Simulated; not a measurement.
Base system: Cu3N (space group Pm-3m, No. 221; a = 3.7872 Å).

Computed with r2SCAN, without spin-orbit coupling.

Before the change:

| Property | Result |
|---|---|
| Hole mass | 0.13, 0.13, 2.0 mₑ (at R) |
| Width of the top valence band | 1.93 eV |
| Valley order | M along ⟨110⟩ 0.23 eV; Γ 1.21 eV |

The change: a negative pressure, −2 GPa.

Question: How does this affect the hole mass?

Answer: The hole mass (degenerate bands, along [100]) changes from 0.13, 0.13, 2.0 mₑ (at R) to 0.15, 0.15, 2.0 mₑ (at R).

Question: Estimate the effect on the mean gap deformation potential ΔEg/Δln V.

Answer: The mean gap deformation potential ΔEg/Δln V comes out as +3.4 eV.

Question: How does this affect the width of the top valence band?

Answer: The width of the top valence band falls by 0.04 eV to 1.89 eV.

Question: Estimate the effect on the valley order.

Answer: The valley order (the lowest conduction-band minima on the path, energy above the VBM, named in the base's zone) becomes M along ⟨110⟩ 0.29 eV; Γ 1.16 eV (base: M along ⟨110⟩ 0.23 eV; Γ 1.21 eV).

Load acts through the strain it causes; cell and atoms are relaxed under it. Effective masses come from finite differences of ±0.01 Å⁻¹. No phonon test of stability was made. All final runs are without spin polarisation. A zero or small gap of Cu3N can be the functional's error rather than a property of the material.
